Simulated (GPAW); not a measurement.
# σyy against uniaxial strain in zinc-blende CdTe (space group 216): C12 (GPAW, LDA)

```yaml
crystal:
  lattice:
    - [0.00000, 3.19461, 3.19461]
    - [3.14669, 0.00000, 3.19461]
    - [3.14669, 3.19461, 0.00000]
  atoms:
    - { symbol: Cd, position: [0.00000, 0.00000, 0.00000] }
    - { symbol: Te, position: [0.75000, 0.75000, 0.75000] }
```

Computed with LDA (Perdew-Wang 92), GPAW PAW datasets LDA (gpaw-data 1.0.1) (plane waves; GPAW). Settings: mode = pw; ecut = 585 eV; xc = LDA; kpts = 10 10 10; mesh shift (steps) = 0 0 0; occupations.name = fermi-dirac; occupations.width = 0.01 eV; nbands = -8; convergence.density = 1e-06 e/electron; convergence.energy = 1e-06 eV/electron; convergence.bands = -6; symmetry.symmorphic = false; symmetry.tolerance = 0.0005; maxiter = 150. The cell above is the first row's. The rows stretch one cube axis (x) by the strain ε and hold the other two. Stress is positive in tension. In all rows fractional positions and the k mesh are held.

```csv
ε (%),σyy (GPa)
-1.5,-0.616
-1.0,-0.395
-0.5,-0.183
0.0,0.023
0.5,0.222
1.0,0.414
1.5,0.599
2.0,?
```

The 7 complete rows are fitted with a parabola, σyy against ε. Least squares gives σyy = 0.0231 + 0.40486·ε - 0.01400·ε². Residuals (row less fit): -0.0003, 0.0008, -0.0002, -0.0001, 0.0000, 0.0000, 0.0001; standard error 0.0004 (degrees of freedom: 4). The slope at ε = 0, 0.40486 GPa per cent, gives C12 ≈ 100 × 0.40486 = 40 GPa, for the static lattice.

**Question.** What does the fit predict for σyy at ε = 2.0, and how far is the calculated value from it?

**Answer.** σyy = 0.0231 + 0.40486 × 2.0 - 0.01400 × 2.0² = 0.7768 GPa. The calculation gives 0.779 GPa, 0.0022 GPa above the prediction (0.2 % of the range of σyy in the table). The row lies outside the fitted rows, so this is an extrapolation. From the scatter of the fitted rows alone, a prediction at this place has a standard error of 0.0008 GPa, so the miss is 2.8 times that.

Carrying the step between the two nearest rows on in a straight line would have given 0.784, off by 0.005; series whose last step already gives the withheld value aren't shown. The reference cell has the volume at which an earlier scan in this program and functional put its minimum by a fit. The runs keep the symmetry of the cell, so they don't test it for distortions. The unstrained cell stands at a pressure of -0.02 GPa, and the constants belong to that pressure. By symmetry this strain leaves no force on the atoms; the largest in the rows is 0.000 eV/Å. Spin-orbit coupling is off. Cutoffs and mesh are single choices, not tested for convergence of this quantity. Series with a scatter that would blur these digits, or in which a gap closes, are not shown. Strain series were run only where this level's volume lies within 10 % of a first guess from the measured size.
